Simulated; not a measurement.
Structure of amorphous Al48O80 on silicon (111) (periodic cell): The frame is taken from a snapshot of dynamics held at 1300 K (mean kinetic temperature of the stretch 1267 K), run with the CHGNet potential and a short-range wall. O atoms were pushed apart under 1.9 Å during the dynamics, to hinder bonds among them. The film was packed at a set density and make-up, and crystal atoms are held in the hot stages. The stretch lasted under a few ps.

```yaml
crystal:
  lattice:
    - [7.73575, 0.00000, 0.00000]
    - [0.00000, 13.39871, 0.00000]
    - [0.00000, 0.00000, 25.99785]
  atoms:
    - { symbol: Si, position: [0.16048, 0.09898, 0.96210] }
    - { symbol: Si, position: [0.00767, 0.31897, 0.00798] }
    - { symbol: Si, position: [0.32142, 0.52788, 0.00671] }
    - { symbol: Si, position: [0.03259, 0.76542, 0.00109] }
    - { symbol: Si, position: [0.70680, 0.06477, 0.98563] }
    - { symbol: Si, position: [0.46955, 0.27382, 0.99184] }
    - { symbol: Si, position: [0.79178, 0.54817, 0.99714] }
    - { symbol: Si, position: [0.54929, 0.79009, 0.02239] }
    - { symbol: Si, position: [0.94873, 0.93092, 0.01234] }
    - { symbol: Si, position: [0.23863, 0.23212, 0.04022] }
    - { symbol: Si, position: [0.05582, 0.50379, 0.04561] }
    - { symbol: Si, position: [0.29381, 0.69009, 0.05061] }
    - { symbol: Si, position: [0.42957, 0.02280, 0.05053] }
    - { symbol: Si, position: [0.72102, 0.35614, 0.00653] }
    - { symbol: Si, position: [0.56369, 0.47354, 0.04635] }
    - { symbol: Si, position: [0.78548, 0.69659, 0.05188] }
    - { symbol: Si, position: [0.00000, 0.00000, 0.13301] }
    - { symbol: Si, position: [0.25000, 0.25000, 0.13301] }
    - { symbol: Si, position: [0.00000, 0.50000, 0.13301] }
    - { symbol: Si, position: [0.25000, 0.75000, 0.13301] }
    - { symbol: Si, position: [0.50000, 0.00000, 0.13301] }
    - { symbol: Si, position: [0.75000, 0.25000, 0.13301] }
    - { symbol: Si, position: [0.50000, 0.50000, 0.13301] }
    - { symbol: Si, position: [0.75000, 0.75000, 0.13301] }
    - { symbol: Si, position: [0.00000, 0.16666, 0.16338] }
    - { symbol: Si, position: [0.25000, 0.41667, 0.16338] }
    - { symbol: Si, position: [0.00000, 0.66667, 0.16338] }
    - { symbol: Si, position: [0.25000, 0.91666, 0.16338] }
    - { symbol: Si, position: [0.50000, 0.16666, 0.16338] }
    - { symbol: Si, position: [0.75000, 0.41667, 0.16338] }
    - { symbol: Si, position: [0.50000, 0.66667, 0.16338] }
    - { symbol: Si, position: [0.75000, 0.91666, 0.16338] }
    - { symbol: Si, position: [0.00000, 0.16666, 0.25449] }
    - { symbol: Si, position: [0.25000, 0.41667, 0.25449] }
    - { symbol: Si, position: [0.00000, 0.66667, 0.25449] }
    - { symbol: Si, position: [0.25000, 0.91666, 0.25449] }
    - { symbol: Si, position: [0.50000, 0.16666, 0.25449] }
    - { symbol: Si, position: [0.75000, 0.41667, 0.25449] }
    - { symbol: Si, position: [0.50000, 0.66667, 0.25449] }
    - { symbol: Si, position: [0.75000, 0.91666, 0.25449] }
    - { symbol: Si, position: [0.25000, 0.08334, 0.28486] }
    - { symbol: Si, position: [0.00000, 0.33333, 0.28486] }
    - { symbol: Si, position: [0.25000, 0.58333, 0.28486] }
    - { symbol: Si, position: [0.00000, 0.83333, 0.28486] }
    - { symbol: Si, position: [0.75000, 0.08334, 0.28486] }
    - { symbol: Si, position: [0.50000, 0.33333, 0.28486] }
    - { symbol: Si, position: [0.75000, 0.58333, 0.28486] }
    - { symbol: Si, position: [0.50000, 0.83333, 0.28486] }
    - { symbol: Si, position: [0.29380, 0.04938, 0.37313] }
    - { symbol: Si, position: [0.01020, 0.28803, 0.37638] }
    - { symbol: Si, position: [0.29689, 0.53026, 0.38205] }
    - { symbol: Si, position: [0.04806, 0.78580, 0.36916] }
    - { symbol: Si, position: [0.78663, 0.05289, 0.38367] }
    - { symbol: Si, position: [0.54998, 0.30067, 0.37424] }
    - { symbol: Si, position: [0.76499, 0.56692, 0.37025] }
    - { symbol: Si, position: [0.49833, 0.78106, 0.37715] }
    - { symbol: Si, position: [0.05741, 0.95612, 0.39440] }
    - { symbol: Si, position: [0.38723, 0.18623, 0.41660] }
    - { symbol: Si, position: [0.00210, 0.47993, 0.40042] }
    - { symbol: Si, position: [0.25425, 0.70589, 0.40379] }
    - { symbol: Si, position: [0.53922, 0.94122, 0.39848] }
    - { symbol: Si, position: [0.77321, 0.20206, 0.40607] }
    - { symbol: Si, position: [0.55987, 0.46673, 0.40920] }
    - { symbol: Si, position: [0.77703, 0.73677, 0.39487] }
    - { symbol: Al, position: [0.20167, 0.45867, 0.69848] }
    - { symbol: Al, position: [0.42269, 0.05683, 0.80918] }
    - { symbol: Al, position: [0.34184, 0.94844, 0.55877] }
    - { symbol: Al, position: [0.60605, 0.75060, 0.66931] }
    - { symbol: Al, position: [0.47524, 0.39616, 0.51611] }
    - { symbol: Al, position: [0.60628, 0.65549, 0.57247] }
    - { symbol: Al, position: [0.39454, 0.00652, 0.90758] }
    - { symbol: Al, position: [0.95884, 0.34619, 0.88659] }
    - { symbol: Al, position: [0.27901, 0.86493, 0.82656] }
    - { symbol: Al, position: [0.83251, 0.94872, 0.49625] }
    - { symbol: Al, position: [0.29434, 0.90186, 0.68820] }
    - { symbol: Al, position: [0.90396, 0.78431, 0.82482] }
    - { symbol: Al, position: [0.02276, 0.46570, 0.79064] }
    - { symbol: Al, position: [0.76800, 0.74687, 0.93470] }
    - { symbol: Al, position: [0.84445, 0.55703, 0.90316] }
    - { symbol: Al, position: [0.03172, 0.84393, 0.63523] }
    - { symbol: Al, position: [0.24470, 0.60955, 0.91643] }
    - { symbol: Al, position: [0.56510, 0.30595, 0.61101] }
    - { symbol: Al, position: [0.91174, 0.75919, 0.52799] }
    - { symbol: Al, position: [0.70859, 0.92649, 0.60508] }
    - { symbol: Al, position: [0.16251, 0.09079, 0.73733] }
    - { symbol: Al, position: [0.53401, 0.06229, 0.68732] }
    - { symbol: Al, position: [0.55954, 0.83691, 0.50562] }
    - { symbol: Al, position: [0.24668, 0.65045, 0.64541] }
    - { symbol: Al, position: [0.58712, 0.88920, 0.76223] }
    - { symbol: Al, position: [0.24801, 0.46876, 0.58516] }
    - { symbol: Al, position: [0.73478, 0.30289, 0.72613] }
    - { symbol: Al, position: [0.18411, 0.22528, 0.63970] }
    - { symbol: Al, position: [0.07591, 0.25976, 0.77473] }
    - { symbol: Al, position: [0.95808, 0.94799, 0.89347] }
    - { symbol: Al, position: [0.97006, 0.56361, 0.51231] }
    - { symbol: Al, position: [0.75278, 0.21772, 0.51094] }
    - { symbol: Al, position: [0.28692, 0.35189, 0.88923] }
    - { symbol: Al, position: [0.95276, 0.91854, 0.73540] }
    - { symbol: Al, position: [0.11976, 0.31681, 0.47615] }
    - { symbol: Al, position: [0.54197, 0.69375, 0.84097] }
    - { symbol: Al, position: [0.58497, 0.49072, 0.68077] }
    - { symbol: Al, position: [0.80230, 0.62435, 0.75476] }
    - { symbol: Al, position: [0.78054, 0.08143, 0.79488] }
    - { symbol: Al, position: [0.62189, 0.27656, 0.83294] }
    - { symbol: Al, position: [0.47280, 0.46364, 0.79918] }
    - { symbol: Al, position: [0.02686, 0.14780, 0.54137] }
    - { symbol: Al, position: [0.27091, 0.73343, 0.49787] }
    - { symbol: Al, position: [0.39461, 0.17357, 0.53580] }
    - { symbol: Al, position: [0.93624, 0.60116, 0.61797] }
    - { symbol: Al, position: [0.81688, 0.16289, 0.62894] }
    - { symbol: Al, position: [0.76584, 0.13804, 0.89918] }
    - { symbol: Al, position: [0.20158, 0.65384, 0.82349] }
    - { symbol: O, position: [0.72380, 0.22455, 0.57922] }
    - { symbol: O, position: [0.79611, 0.89269, 0.78146] }
    - { symbol: O, position: [0.32708, 0.87912, 0.50201] }
    - { symbol: O, position: [0.38778, 0.27939, 0.93510] }
    - { symbol: O, position: [0.52012, 0.41928, 0.58358] }
    - { symbol: O, position: [0.32960, 0.71517, 0.87483] }
    - { symbol: O, position: [0.31360, 0.19199, 0.47528] }
    - { symbol: O, position: [0.23517, 0.12025, 0.90787] }
    - { symbol: O, position: [0.96807, 0.50244, 0.45898] }
    - { symbol: O, position: [0.67346, 0.63895, 0.90059] }
    - { symbol: O, position: [0.00873, 0.95121, 0.45619] }
    - { symbol: O, position: [0.71791, 0.58176, 0.63628] }
    - { symbol: O, position: [0.81647, 0.88349, 0.65972] }
    - { symbol: O, position: [0.84534, 0.22010, 0.78703] }
    - { symbol: O, position: [0.61997, 0.77058, 0.60214] }
    - { symbol: O, position: [0.90376, 0.45900, 0.85045] }
    - { symbol: O, position: [0.38668, 0.74736, 0.67934] }
    - { symbol: O, position: [0.37559, 0.53436, 0.67380] }
    - { symbol: O, position: [0.25675, 0.40082, 0.50861] }
    - { symbol: O, position: [0.11700, 0.31967, 0.84129] }
    - { symbol: O, position: [0.02628, 0.63716, 0.88120] }
    - { symbol: O, position: [0.77077, 0.71138, 0.70462] }
    - { symbol: O, position: [0.34641, 0.60190, 0.58355] }
    - { symbol: O, position: [0.99597, 0.98282, 0.95511] }
    - { symbol: O, position: [0.45660, 0.90140, 0.03925] }
    - { symbol: O, position: [0.57869, 0.05291, 0.76188] }
    - { symbol: O, position: [0.91214, 0.89834, 0.56055] }
    - { symbol: O, position: [0.76946, 0.80002, 0.48766] }
    - { symbol: O, position: [0.44624, 0.79776, 0.78920] }
    - { symbol: O, position: [0.85428, 0.08230, 0.51905] }
    - { symbol: O, position: [0.02721, 0.16579, 0.61330] }
    - { symbol: O, position: [0.49525, 0.70960, 0.51468] }
    - { symbol: O, position: [0.25921, 0.47435, 0.90855] }
    - { symbol: O, position: [0.06819, 0.72942, 0.61445] }
    - { symbol: O, position: [0.01964, 0.59130, 0.77415] }
    - { symbol: O, position: [0.60046, 0.44382, 0.46941] }
    - { symbol: O, position: [0.24902, 0.95220, 0.76397] }
    - { symbol: O, position: [0.11456, 0.77798, 0.80475] }
    - { symbol: O, position: [0.19516, 0.93416, 0.62441] }
    - { symbol: O, position: [0.24876, 0.43999, 0.76242] }
    - { symbol: O, position: [0.62712, 0.94426, 0.45844] }
    - { symbol: O, position: [0.56038, 0.95559, 0.55503] }
    - { symbol: O, position: [0.45629, 0.37334, 0.85154] }
    - { symbol: O, position: [0.57885, 0.33258, 0.77112] }
    - { symbol: O, position: [0.32377, 0.08650, 0.68735] }
    - { symbol: O, position: [0.98559, 0.26031, 0.51636] }
    - { symbol: O, position: [0.82119, 0.63548, 0.54560] }
    - { symbol: O, position: [0.60207, 0.10995, 0.03132] }
    - { symbol: O, position: [0.03343, 0.52156, 0.57617] }
    - { symbol: O, position: [0.70191, 0.17491, 0.69483] }
    - { symbol: O, position: [0.31082, 0.04039, 0.99141] }
    - { symbol: O, position: [0.38295, 0.20398, 0.60397] }
    - { symbol: O, position: [0.18229, 0.37904, 0.64078] }
    - { symbol: O, position: [0.09352, 0.83889, 0.70322] }
    - { symbol: O, position: [0.53911, 0.90554, 0.69825] }
    - { symbol: O, position: [0.57648, 0.77650, 0.96370] }
    - { symbol: O, position: [0.98591, 0.00636, 0.06771] }
    - { symbol: O, position: [0.06728, 0.56863, 0.67394] }
    - { symbol: O, position: [0.10349, 0.20346, 0.70453] }
    - { symbol: O, position: [0.56653, 0.28093, 0.51229] }
    - { symbol: O, position: [0.45909, 0.96253, 0.84777] }
    - { symbol: O, position: [0.84563, 0.13782, 0.96132] }
    - { symbol: O, position: [0.07619, 0.67943, 0.50587] }
    - { symbol: O, position: [0.89006, 0.04229, 0.85027] }
    - { symbol: O, position: [0.64447, 0.36129, 0.67175] }
    - { symbol: O, position: [0.60217, 0.05315, 0.92799] }
    - { symbol: O, position: [0.92476, 0.06269, 0.74024] }
    - { symbol: O, position: [0.74456, 0.93258, 0.00244] }
    - { symbol: O, position: [0.08607, 0.34696, 0.94917] }
    - { symbol: O, position: [0.59558, 0.13911, 0.84353] }
    - { symbol: O, position: [0.19440, 0.91314, 0.88762] }
    - { symbol: O, position: [0.83951, 0.83644, 0.88658] }
    - { symbol: O, position: [0.70036, 0.04185, 0.63958] }
    - { symbol: O, position: [0.24789, 0.06310, 0.53889] }
    - { symbol: O, position: [0.77122, 0.26382, 0.88375] }
    - { symbol: O, position: [0.73313, 0.70505, 0.80792] }
    - { symbol: O, position: [0.25954, 0.15352, 0.79269] }
    - { symbol: O, position: [0.64181, 0.52146, 0.74445] }
    - { symbol: O, position: [0.95384, 0.37263, 0.75187] }
    - { symbol: O, position: [0.42222, 0.59461, 0.81239] }
```

Level of theory: PBE, scalar-relativistic without spin-orbit coupling (plane waves to 420 eV, PAW). Sampling: a 2×1×1 Γ-centred mesh; Fermi-Dirac width 0.1 eV; no spin polarisation.

Problem. What static pressure (without the ions' kinetic part) does the frame have on this sampling and cutoff?

Solution. 3.69 GPa

Problem. Predict the force on each atom.

Solution. 
```tsv
atom	Fx	Fy	Fz
Si1	-2.37	2.03	3.55
Si2	0.77	2.09	0.46
Si3	-1.07	1.93	-0.69
Si4	-0.31	-0.75	0.80
Si5	-0.72	-3.47	-0.34
Si6	0.04	0.77	-0.54
Si7	1.07	-0.11	1.24
Si8	-2.09	0.39	3.23
Si9	2.23	-1.49	3.08
Si10	-1.00	-0.80	1.21
Si11	-1.19	-1.45	-1.08
Si12	-0.05	0.84	-1.44
Si13	-0.13	0.25	-1.90
Si14	0.10	-1.02	0.08
Si15	-0.16	0.09	0.18
Si16	0.81	0.84	-1.10
Si17	-0.12	0.11	-0.29
Si18	-0.02	-0.39	-0.38
Si19	0.18	0.28	0.33
Si20	-0.13	-0.45	0.45
Si21	-0.50	0.66	1.92
Si22	0.02	0.30	-0.15
Si23	0.43	0.05	0.54
Si24	0.23	-0.49	1.37
Si25	-0.02	0.08	-0.12
Si26	-0.14	-0.12	-0.27
Si27	0.06	-0.08	0.61
Si28	0.12	-0.03	-0.23
Si29	0.12	-0.03	0.10
Si30	0.01	-0.35	-0.01
Si31	0.02	0.08	0.14
Si32	0.25	-0.16	-0.44
Si33	-0.26	-0.08	0.07
Si34	0.06	0.11	0.19
Si35	-0.05	0.03	-0.12
Si36	-0.09	0.01	-0.05
Si37	0.07	0.02	-0.19
Si38	0.01	-0.08	0.11
Si39	0.00	-0.13	-0.06
Si40	-0.16	0.18	0.32
Si41	0.39	-0.14	-0.13
Si42	0.30	-0.34	0.22
Si43	0.52	-0.73	0.88
Si44	0.19	-0.53	-0.83
Si45	0.29	-0.21	0.97
Si46	0.11	-0.47	0.01
Si47	-0.14	0.21	-1.24
Si48	0.04	-0.47	0.30
Si49	0.77	-0.38	0.04
Si50	1.09	1.69	0.99
Si51	-1.67	1.32	-1.23
Si52	-2.22	2.39	-1.11
Si53	-0.05	-3.85	-4.23
Si54	-0.08	1.14	-0.51
Si55	0.44	0.52	0.74
Si56	0.59	0.70	-1.77
Si57	-1.64	0.26	0.86
Si58	-0.37	-0.09	-1.76
Si59	1.26	-1.71	-3.48
Si60	2.03	-2.41	1.49
Si61	0.81	2.31	-0.27
Si62	-0.64	3.02	2.09
Si63	-0.11	-0.94	-0.93
Si64	-0.05	-1.24	-0.10
Al65	-0.96	1.21	-2.34
Al66	-1.79	5.49	-1.72
Al67	-4.05	1.53	0.69
Al68	0.26	1.58	-0.46
Al69	1.68	0.47	-0.18
Al70	-2.42	-1.77	-0.25
Al71	-2.16	0.45	1.54
Al72	-1.55	0.05	1.53
Al73	0.62	0.20	0.03
Al74	0.70	1.44	-0.71
Al75	1.05	-1.38	1.05
Al76	-1.82	0.30	0.84
Al77	1.10	-0.67	1.63
Al78	1.05	-0.44	1.17
Al79	1.82	-0.86	-0.92
Al80	-2.90	2.78	1.01
Al81	-0.25	-1.29	2.03
Al82	0.12	-1.26	0.74
Al83	1.64	-0.09	3.10
Al84	1.30	-0.24	0.30
Al85	0.35	-0.27	-0.02
Al86	4.84	0.89	1.21
Al87	-1.26	1.21	-1.38
Al88	2.12	0.13	1.17
Al89	-2.00	-0.26	0.60
Al90	0.66	0.28	0.80
Al91	1.31	-2.56	1.73
Al92	3.59	2.91	4.01
Al93	-0.56	-0.25	0.79
Al94	2.41	-0.67	-1.23
Al95	0.73	0.16	2.11
Al96	1.26	-1.39	-2.86
Al97	-0.75	0.22	2.01
Al98	-0.45	1.36	-2.16
Al99	1.71	0.74	-3.75
Al100	-1.71	-0.26	1.00
Al101	1.51	1.64	-1.55
Al102	-1.09	0.54	-1.41
Al103	0.46	2.97	-1.27
Al104	-0.75	-0.21	-1.36
Al105	-0.57	-1.34	-2.16
Al106	3.86	-4.62	1.54
Al107	2.81	1.19	-1.76
Al108	0.57	-1.11	0.46
Al109	-1.34	0.84	2.17
Al110	-3.21	-3.20	4.56
Al111	-1.46	-0.77	-2.78
Al112	-1.33	0.24	-0.98
O113	-0.17	1.04	2.15
O114	2.17	-1.10	1.27
O115	-0.53	-3.38	0.76
O116	1.32	-0.64	0.34
O117	-2.13	0.97	-1.25
O118	0.66	-0.44	0.48
O119	-2.04	1.56	-0.01
O120	1.25	-1.83	-2.82
O121	-0.44	-1.22	1.95
O122	-1.28	1.57	-1.96
O123	0.56	-0.33	0.43
O124	-1.88	-0.74	-0.81
O125	2.69	-1.23	0.36
O126	0.03	-0.93	0.20
O127	0.59	1.48	0.00
O128	-1.53	0.65	1.69
O129	-2.44	-1.00	-1.13
O130	0.18	-0.64	0.41
O131	-1.00	0.88	1.97
O132	0.85	-0.72	-0.32
O133	1.41	-0.28	-0.36
O134	1.09	-0.84	2.46
O135	0.26	-0.40	0.32
O136	1.85	1.97	1.39
O137	0.09	-0.38	-0.21
O138	0.66	-2.47	-1.66
O139	-0.77	-1.74	0.05
O140	-0.86	1.44	-1.43
O141	1.03	0.42	1.62
O142	-1.28	0.32	0.22
O143	-1.56	-2.08	-3.87
O144	-0.65	-0.28	0.22
O145	-0.50	3.20	-1.00
O146	-0.21	-3.96	-1.36
O147	0.04	0.69	0.91
O148	0.44	2.04	0.21
O149	-0.25	1.45	0.22
O150	-0.56	-0.19	0.10
O151	2.80	-0.69	-0.93
O152	0.89	0.13	1.67
O153	-0.64	0.03	1.65
O154	1.79	-1.31	0.71
O155	3.42	0.46	-2.06
O156	-0.42	0.94	0.73
O157	-1.18	-1.69	-0.52
O158	-1.72	0.89	1.02
O159	-2.74	1.18	1.31
O160	-1.86	-0.90	1.38
O161	1.38	-2.30	-2.35
O162	-0.04	2.86	-1.67
O163	2.35	-2.81	0.20
O164	0.68	2.18	-0.14
O165	0.73	-1.30	-0.46
O166	0.44	0.48	-0.21
O167	-2.32	0.97	-1.32
O168	-0.60	0.75	-3.40
O169	-0.06	-1.09	-2.18
O170	0.42	0.24	-0.78
O171	-0.19	2.82	1.17
O172	-3.04	-1.35	0.34
O173	0.63	-2.84	0.51
O174	1.48	1.45	0.43
O175	0.19	0.86	0.33
O176	-0.21	0.31	2.54
O177	-0.42	0.98	-1.57
O178	-0.03	-0.85	1.38
O179	2.38	-4.15	0.08
O180	-1.25	3.42	-0.70
O181	-2.43	-0.96	-2.44
O182	-0.51	0.63	-0.65
O183	-0.87	0.47	-0.91
O184	-0.05	-0.18	-1.23
O185	-0.63	0.82	-2.15
O186	-0.62	2.12	0.89
O187	1.92	2.18	1.02
O188	2.10	-0.90	-0.82
O189	-0.96	-0.55	-0.74
O190	1.16	0.46	1.34
O191	-1.08	-0.69	-2.78
O192	-1.08	-1.52	-0.40
```
(forces in eV/Å)
